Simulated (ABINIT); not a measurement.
ABINIT run on Nb (Im-3m, 1 atom in the cell): self-consistent single point

Method: PBE, norm-conserving pseudopotentials (PseudoDojo nc-sr-05 PBE standard) (plane waves; ABINIT).

Input as run:

```
# Nb, PseudoDojo nc-sr-05 PBE standard
pp_dirpath "./"
pseudos "Nb.upf"
acell 3*1.0
rprim
        -3.1303180974    3.1303180974    3.1303180974
         3.1303180974   -3.1303180974    3.1303180974
         3.1303180974    3.1303180974   -3.1303180974
natom 1
ntypat 1
znucl 41
typat 1
xcart    0.0000000000    0.0000000000    0.0000000000
ecut 41
occopt 3
tsmear 0.00183747
nband 12
kptopt 1
ngkpt 9 9 9
nshiftk 1
shiftk 0 0 0
nstep 50
tolvrs 1.0e-11
prtwf 0
prtden 0
```

Log, with long lists cut:

```
 Symmetries : space group Im -3 m (#229); Bravais cI (body-center cubic)

 -outvars: echo values of preprocessed input variables --------
            acell      1.0000000000E+00  1.0000000000E+00  1.0000000000E+00 Bohr
             ecut      4.10000000E+01 Hartree
              ixc     -101130
         kptrlatt        9    0    0      0    9    0      0    0    9
          kptrlen      4.87968299E+01
            natom           1
            nband          12
            ngfft          32      32      32
             nkpt          35
            nstep          50
             nsym          48
           ntypat           1
           occopt           3
            rprim     -3.1303180974E+00  3.1303180974E+00  3.1303180974E+00
                       3.1303180974E+00 -3.1303180974E+00  3.1303180974E+00
                       3.1303180974E+00  3.1303180974E+00 -3.1303180974E+00
          spgroup         229
           tolvrs      1.00000000E-11
           tsmear      1.83747000E-03 Hartree
            typat      1
            znucl       41.00000

== DATASET  1 ==================================================================

 Real(R)+Recip(G) space primitive vectors, cartesian coordinates (Bohr,Bohr^-1):
 R(1)= -3.1303181  3.1303181  3.1303181  G(1)=  0.0000000  0.1597282  0.1597282
 R(2)=  3.1303181 -3.1303181  3.1303181  G(2)=  0.1597282  0.0000000  0.1597282
 R(3)=  3.1303181  3.1303181 -3.1303181  G(3)=  0.1597282  0.1597282  0.0000000
 Unit cell volume ucvol=  1.2269459E+02 bohr^3
 Angles (23,13,12)=  1.09471221E+02  1.09471221E+02  1.09471221E+02 degrees

 getcut: wavevector=  0.0000  0.0000  0.0000  ngfft=  32  32  32
         ecut(hartree)=     41.000   => boxcut(ratio)=   2.04959

12 -101130 2 -1 1680                          pspcod,pspxc,lmax,lloc,mmax
     nproj     2     2     2

   2.04165806E+02                                ecore*ucvol(ha*bohr**3)

_setup2: Arith. and geom. avg. npw (full set) are    1538.476    1538.455

--- !BeginCycle
solver: {iscf: 7, nstep: 50, nline: 4, wfoptalg: 0, }
tolerances: {tolvrs: 1.00E-11, }
...

     iter   Etot(hartree)      deltaE(h)  residm     vres2
 ETOT  1  -62.252588298072    -6.225E+01 2.602E-01 7.792E+01
 ETOT  2  -62.284764829277    -3.218E-02 3.175E-02 9.628E+00
 ETOT  3  -62.286587987497    -1.823E-03 1.391E-03 4.942E-03
 ETOT  4  -62.286589192340    -1.205E-06 1.760E-03 2.775E-05
 ETOT  5  -62.286589196258    -3.918E-09 1.510E-04 3.834E-07
 ETOT  6  -62.286589196314    -5.551E-11 1.728E-04 1.875E-10
 ETOT  7  -62.286589196313     2.487E-13 9.859E-05 3.429E-12

 At SCF step    7       vres2   =  3.43E-12 < tolvrs=  1.00E-11 =>converged.

 Cartesian components of stress tensor (hartree/bohr^3)
  sigma(1 1)=  2.07759386E-05  sigma(3 2)=  0.00000000E+00
  sigma(2 2)=  2.07759386E-05  sigma(3 1)=  0.00000000E+00
  sigma(3 3)=  2.07759386E-05  sigma(2 1)=  0.00000000E+00

 ----iterations are completed or convergence reached----

 reduced coordinates (array xred) for    1 atoms
       0.000000000000      0.000000000000      0.000000000000
 cartesian forces (eV/Angstrom) at end:
    1     -0.00000000000000    -0.00000000000000    -0.00000000000000
 frms,max,avg= 0.0000000E+00 0.0000000E+00   0.000E+00  0.000E+00  0.000E+00 e/A
 length scales=  1.000000000000  1.000000000000  1.000000000000 bohr
              =  0.529177208590  0.529177208590  0.529177208590 angstroms
 Fermi (or HOMO) energy (hartree) =   0.52605   Average Vxc (hartree)=  -0.47079
 Eigenvalues (hartree) for nkpt=  35  k points:
 kpt#   1, nband= 12, wtk=  0.00137, kpt=  0.0000  0.0000  0.0000 (reduced coord)
  -1.47164   -0.56526   -0.56526   -0.56526    0.30923    0.53946    0.53946    0.53946
   0.64510    0.64510    1.05028    1.05028
      occupation numbers for kpt#   1
   2.00000    2.00000    2.00000    2.00000    2.00000    0.00135    0.00135    0.00135
   0.00000    0.00000    0.00000    0.00000
 prteigrs : prtvol=0 or 1, do not print more k-points.

--- !EnergyTerms
comment             : Components of total free energy in Hartree
kinetic             :  1.81688374234125E+01
hartree             :  7.51048979711133E+00
xc                  : -1.30640399341677E+01
Ewald energy        : -4.91188462186927E+01
psp_core            :  1.66401639169510E+00
local_psp           : -3.52022566104991E+01
non_local_psp       :  7.75565369362263E+00
internal            : -6.22861454575180E+01
'-kT*entropy'       : -4.43738795218193E-04
total_energy        : -6.22865891963133E+01
total_energy_eV     : -1.69490428795101E+03
band_energy         : -4.13612096450603E+00
...

-Cartesian components of stress tensor (GPa)         [Pressure= -6.1125E-01 GPa]
- sigma(1 1)=  6.11249114E-01  sigma(3 2)=  0.00000000E+00
- sigma(2 2)=  6.11249114E-01  sigma(3 1)=  0.00000000E+00
- sigma(3 3)=  6.11249114E-01  sigma(2 1)=  0.00000000E+00

 Calculation completed.
```

The run converged in 7 iterations.

The starting cell comes from a database of computed structures (which also holds hypothetical and non-ambient phases and stackings), without a prior relaxation at this level. Its lattice was rescaled by a random factor within 2.5 % of one. Spin polarisation is off.
